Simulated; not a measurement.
## Unnamed-code run on BaP2Os2 (I4/mmm, 5 atoms in the cell): self-consistent single point

Method: PBEsol, PAW files made with PBE (plane waves; the unnamed code).

Input as run:

Unnamed-code input:
```yaml
# Ba(POs)2
crystal:
  lattice:
    - [-2.029530, 2.029530, 6.163535]
    - [2.029530, -2.029530, 6.163535]
    - [2.029530, 2.029530, -6.163535]
  atoms:
    - { symbol: Ba, position: [0.000000, 0.000000, 0.000000] }
    - { symbol: P, position: [0.657080, 0.657080, 0.000000] }
    - { symbol: P, position: [0.342920, 0.342920, 0.000000] }
    - { symbol: Os, position: [0.250000, 0.750000, 0.500000] }
    - { symbol: Os, position: [0.750000, 0.250000, 0.500000] }
kpoints:
  mp_grid: { grid: [7, 7, 7] }
hamiltonian:
  xc: pbesol
  pseudopotentials: { paw: { folder: ./paw }, kind: paw }
scf:
  occupations: { method: fermi_dirac, width: 0.0037 Ry }
output:
  forces: true
  eigenvalues: true
  stress: true
```

The program printed (abridged):

```
WARN basis.ecutwfc = 420 eV, the default
WARN dft: RAYON_NUM_THREADS=1 ignored (pool sized by the plan → 1); use --threads N
basis.fft_grid_basis auto: the FFT boxes are laid along the combinations [[1, 0, 1], [0, 1, 1], [0, 0, 1]] of the cell's own vectors, 4.059, 4.059 and 6.799 Å …
Pseudopotentials: kind: paw
Pseudopotential: Ba, paw, valence charge 10
Pseudopotential: P, paw, valence charge 5
Pseudopotential: Os, paw, valence charge 16
Crystal: 5 atoms, lattice volume = 101.550 Å³
Basis set: ecut = 420 eV, 2001 PW (Γ), FFT grids on a1+a3, a2+a3, a3, exchange–correlation on 60×60×96 points (8 copies of the dense FFT grid, shifted against one another)
Bands: 32, of which v1, the nominal top of the filled ones, is band 26 counted from 1 (25 counted from 0)
Symmetry: 16 space group operations
Space group: I4/mmm (ITA 139), of the structure as read, at distance tolerance 4.7e-5 Å
k-points: 40 of 343
PAW frozen core: Ba, regenerated for the run's functional, and the local potential with it
PAW frozen core: P, regenerated for the run's functional, and the local potential with it
PAW frozen core: Os, regenerated for the run's functional, and the local potential with it
Initial density: superposition of atomic densities (chi_scale 0.1, normalization cell, long waves kept (reshape's long-wave potential 0.02 eV rms))
Initial wavefunctions: pseudopotential atomic-orbital guess
Eigensolver: davidson
Functional: x = pbesol(κ = 0.804, μ = 0.12345679012345678), c = pbesol(β = 0.046)
SCF iter   1: F=—  HF=-29854.253995 eV  |F-HF|=—  |Δ(HF+E_count)|=         —  Δρ=8.47e-2  dr2=2.60e1  ethr=3.10e-3  ⟨swp⟩=11.5  Hψ=7593  notcnv=0
all-band conjugate gradients solve this SCF's bands
preconditioner: auto → Kerker (q_TF=auto, 2.440 Å⁻¹)
SCF iter   2: F=—  HF=-29851.749207 eV  |F-HF|=—  |Δ(HF+E_count)|=    2.50e0  Δρ=3.70e-2  dr2=5.11e0  ethr=3.10e-3  ⟨swp⟩=4.4  Hψ=2794  notcnv=0
SCF iter   3: F=—  HF=-29851.084509 eV  |F-HF|=—  |Δ(HF+E_count)|=   6.65e-1  Δρ=8.44e-3  dr2=2.97e-1  ethr=3.10e-3  ⟨swp⟩=4.1  Hψ=2361  notcnv=0  defer=1
SCF iter   4: F=—  HF=-29851.020403 eV  |F-HF|=—  |Δ(HF+E_count)|=   6.41e-2  Δρ=2.23e-3  dr2=1.12e-2  ethr=5.71e-4  ⟨swp⟩=3.8  Hψ=2447  notcnv=0  defer=20
SCF iter   5: F=—  HF=-29851.018627 eV  |F-HF|=—  |Δ(HF+E_count)|=   1.78e-3  Δρ=6.41e-4  dr2=1.03e-3  ethr=2.16e-5  ⟨swp⟩=2.1  Hψ=1812  notcnv=0  defer=20
SCF iter   6: F=—  HF=-29851.018462 eV  |F-HF|=—  |Δ(HF+E_count)|=   1.65e-4  Δρ=1.68e-4  dr2=1.15e-4  ethr=1.98e-6  ⟨swp⟩=2.3  Hψ=1821  notcnv=0  defer=20
SCF iter   7: F=—  HF=-29851.018441 eV  |F-HF|=—  |Δ(HF+E_count)|=   2.10e-5  Δρ=5.45e-5  dr2=1.00e-5  ethr=2.20e-7  ⟨swp⟩=2.2  Hψ=1666  notcnv=0  defer=20
SCF iter   8: F=—  HF=-29851.018452 eV  |F-HF|=—  |Δ(HF+E_count)|=   1.09e-5  Δρ=1.35e-5  dr2=7.34e-7  ethr=1.93e-8  ⟨swp⟩=2.1  Hψ=1730  notcnv=0  defer=20
SCF iter   9: F=-29851.018452 eV  HF=-29851.018452 eV  |F-HF|=1.25e-8  |Δ(HF+E_count)|=   4.28e-8  Δρ=2.97e-6  dr2=2.32e-8  ethr=1.92e-10  ⟨swp⟩=12.4  Hψ=7370  notcnv=0
SCF 1 converged in 9 iterations: F = -29851.018452 eV  dr2 = 2.32e-8
SCF converged after 9 iterations
Free energy (F): -29851.018452 eV
Harris-Foulkes:  -29851.018452 eV  (|F-HF|=1.25e-8)
Internal energy: -29851.005033 eV  (E = F + TS)
E sigma→0 (E₀):  -29851.011743 eV
Entropy (-TS):   -0.013418 eV (-2.684 meV/atom)
Fermi energy:    13.723896 eV
--- Per-component energies (eV) ---
  E_band       = -436.741207
  E_kinetic    = 1292.920723
  E_local      = -4841.313629  (includes V_loc(G=0)·N_el)
  E_nonlocal   = 560.164216
  E_hartree    = 1931.624045
  E_xc         = -808.915791
  E_vxc        = -746.086522  (∫ρ·V_xc dr)
  E_paw        = -24028.581763  (= ΣΔE_a)
  E_vpaw       = -565.684445  (= ΣTr[D̂ρ^β])
  E_aug_tail   = 0.000924  (compensation charges beyond the density's cutoff)
  E_ewald      = -3957.643383
  E_core_change = 0.739625  (= ΣΔE_core)
  E_smearing   = -0.013418  (= −TS)
  E_closure    = 0.000000  (closes the sum)
  Σ components = -29851.018452   (vs F -29851.018452, Δ=0.00e0)
--- Forces (eV/Å), atoms counted from 1 ---
  atom   1  Ba     0.00000000     0.00000000     0.00000000
  atom   2  P      0.00000000     0.00000000    -0.17020301
  atom   3  P      0.00000000    -0.00000000     0.17020301
  atom   4  Os     0.00000000    -0.00000000     0.00000000
  atom   5  Os    -0.00000000     0.00000000     0.00000000
  max |Σ_I F_I| component: 1.11e-16 eV/Å
--- Stress (GPa, compression-positive) ---
       -2.878712      -0.000000       0.000000
       -0.000000      -2.878712       0.000000
        0.000000       0.000000      -3.092825
  P = ⅓ Tr σ = -2.9501 GPa (-29.501 kbar)
  The stress holds the Pulay correction. Without it, at fixed plane waves, as pw.x and ABINIT print it: P = -2.9969 GPa
--- Band table (eV; the first three rows and the last of 40) ---
  k-point 0: bands = ["-72.0860", "-72.0543", "-31.7728", "-31.7728", "-31.4669", "-31.4669", "-31.3857", "-31.3114", "-14.2603", "0.3225", "0.6531", "0.7184", "0.7184", "2.4589", "7.5524", "8.3149", "8.3149", "8.7130", "8.7349", "10.0421", [...]
  k-point 1: bands = ["-72.0830", "-72.0572", "-31.7815", "-31.7103", "-31.5345", "-31.4608", "-31.3784", "-31.3182", "-14.2418", "0.3553", "0.3983", "0.6092", "1.2538", "2.5100", "7.5270", "8.2681", "8.5877", "8.6593", "9.1917", "9.1966", [...]
  k-point 2: bands = ["-72.0762", "-72.0639", "-31.8011", "-31.6842", "-31.5678", "-31.4472", "-31.3621", "-31.3333", "-14.2008", "0.1728", "0.3762", "0.5478", "2.0460", "2.6330", "6.7980", "7.5858", "8.9153", "9.1806", "9.2851", "9.9418", [...]
  k-point 39: bands = ["-72.0844", "-72.0558", "-31.7594", "-31.7579", "-31.4839", "-31.4823", "-31.3819", "-31.3150", "-14.2495", "-0.1405", "0.5357", "0.7400", "1.6712", "2.2994", "7.7737", "7.8725", "8.1669", "8.8339", "8.9966", "9.7135", [...]
```

The run converged in 9 iterations.

The starting cell comes from a database of computed structures (which also holds hypothetical and non-ambient phases and stackings), without a prior relaxation at this level. Spin-orbit coupling is off. Spin polarisation is off. The unnamed code's pressure includes its estimate of the finite-basis (Pulay) stress.
